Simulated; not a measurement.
# A computed series for TiSi: pressure series

Consider TiSi (space group Pnma, No. 62; a = 6.5348 Å, b = 3.6472 Å, c = 5.0091 Å; a cell from a computed database, its experimental status unchecked).

Cell and atoms are relaxed at each pressure.

Calculations: PBE (plane waves to 420 eV, PAW, no SOC), earlier PAW set.

| pressure (GPa) | volume per atom (Å³/atom) |
|---|---|
| -2 | 15.138 |
| -1 | 15.028 |
| 0 | 14.923 |
| 0.3 | 14.893 |
| 0.7 | 14.852 |
| 1.5 | 14.773 |
| 3 | 14.630 |
| 5 | ? |
| 10 | 14.042 |

Task: Fit the third-order Birch–Murnaghan form P(V) = (3B₀/2)[(V₀/V)^(7/3) − (V₀/V)^(5/3)]·[1 + (3/4)(B₀′ − 4)((V₀/V)^(2/3) − 1)] (squares taken in P) to the rows shown and predict the withheld row.

Result: Least squares on the printed values gives V₀ = 14.924 Å³/atom, B₀ = 145 GPa, B₀′ = 4.1; this predicts 14.449 Å³/atom, and the run gives 14.449 Å³/atom, in agreement.

Load acts through the strain it causes; cell and atoms are relaxed under it. Whether these cells are dynamically stable was not tested. Competing high-pressure phases were not computed. The final runs are not spin-polarised.

The program is a first-principles code.
